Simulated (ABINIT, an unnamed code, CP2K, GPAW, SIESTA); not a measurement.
GaN (P6_3mc, 4 atoms in the cell) computed with different codes at matched settings

Band-structure calculation.

```yaml
crystal:
  lattice:
    - [3.12037, 0.00000, 0.00000]
    - [-1.56018, 2.70232, 0.00000]
    - [0.00000, 0.00000, 5.08072]
  atoms:
    - { symbol: Ga, position: [0.66667, 0.33333, 0.49908] }
    - { symbol: Ga, position: [0.33333, 0.66667, 0.99908] }
    - { symbol: N, position: [0.66667, 0.33333, 0.87592] }
    - { symbol: N, position: [0.33333, 0.66667, 0.37592] }
```

Shared settings, as the unnamed code writes them: kpoints.mp_grid.grid = 10 10 5; scf.occupations.method = fixed. Potentials and cutoffs stand in the table.

| code | model | gap along the path (eV) | smallest direct gap (eV) | cutoff |
|---|---|---|---|---|
| ABINIT | PBE, PAW (JTH v2.0 PBE PAW) | 2.33 | 2.33 | 26 Ha |
| GPAW | PBE, GPAW PAW datasets PBE (gpaw-data 1.0.1) | 2.47 | 2.47 | 900 eV |
| SIESTA | GGA PBE, numerical atomic orbitals DZP, PseudoDojo PBE standard norm-conserving potentials (rewritten from UPF to PSML) | 2.42 | 2.42 | grid 400 Ry |
| CP2K | PBE, GPW, DZVP-MOLOPT-SR-GTH basis, GTH-PBE potentials (GTH_POTENTIALS) | 2.33 | 2.33 | grid 600 Ry |
| unnamed code | PBE, default PAW files | 2.33 | 2.33 | default |

The spread over the programs that give each value: gap along the path within 0.14 eV; smallest direct gap within 0.14 eV. The valence shells are not matched: the GPAW run keeps the Ga 3d electrons frozen in the core (16 valence electrons in the cell), while SIESTA and CP2K treat them as valence (36). Without 3d states to push up the N 2p valence band edge, a frozen 3d shell tends to widen the gap.

SIESTA and CP2K use small atom-centred bases, whose incompleteness enters pressures, forces and empty levels differently from a plane-wave cutoff.

The starting cell comes from a database of computed structures (which also holds hypothetical and non-ambient phases and stackings), without a prior relaxation at this level. Its lattice was rescaled by a random factor within 2.5 % of one.

Left out of this page: Quantum ESPRESSO and FLEUR (not drawn, or without a comparable value).

Keys are those of the unnamed code.
